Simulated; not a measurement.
Base system: NbN in the rock salt structure (space group Fm-3m, No. 225; a = 4.412 Å; relaxed with 0.1 eV smearing). Axes: x, y, z lie along the cube axes.

Level of theory: r2SCAN, PAW, 500 eV (without spin-orbit coupling).

A first run, uniaxial strain ε_yy = +1.13 %, gives secant values C11 ≈ 640 GPa and C12 ≈ 140 GPa from its stress. A second run applies isotropic strain −1.90 %.

Question: What does linear elasticity predict for the bulk modulus −ΔP/(ΔV/V₀) in the second run, and what does the run give?

Answer: Linear elasticity: (C11 + 2 C12)/3 = 310 GPa. The run gives 380 GPa; any difference comes from nonlinear terms at these strains and numerical noise.

Relaxations keep the symmetry of their start, so a distortion to a lower symmetry or another phase is not found.
